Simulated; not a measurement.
The reference is PbTiO3 in the cubic perovskite structure (space group Pm-3m, No. 221; a = 3.936 Å).

Method: DFT with r2SCAN, PAW potentials and a 500 eV plane-wave cutoff, without spin-orbit coupling, earlier PAW set.

One change was made to it. Results:

```json
[
 {"quantity": "band gap", "base": "1.93 eV", "after": "1.90 eV"},
 {"quantity": "width of the top valence band", "base": "1.31 eV", "after": "1.38 eV"},
 {"quantity": "shortest interatomic distance", "base": "1.968 Å", "after": "1.954 Å"}
]
```

### Question
Which change produced these results?
(A) pressure 30 GPa
(B) pressure 60 GPa
(C) pressure 4.2 GPa
(D) pressure 45 GPa

### Answer
C, pressure 4.2 GPa. For comparison, the band gap in the other runs: pressure 60 GPa gives 1.46 eV; pressure 30 GPa gives 1.71 eV; pressure 45 GPa gives 1.58 eV.

With Pb present, leaving out spin-orbit coupling can change the band edges. Load acts through the strain it causes; cell and atoms are relaxed under it. Stability against distortions was not tested. No other phases were tried under pressure. The final runs are not spin-polarised. Many cubic perovskites are stable only at high temperature; tilts and polar distortions were not tested. This is not the structure that PbTiO3 has at room temperature and ambient pressure.
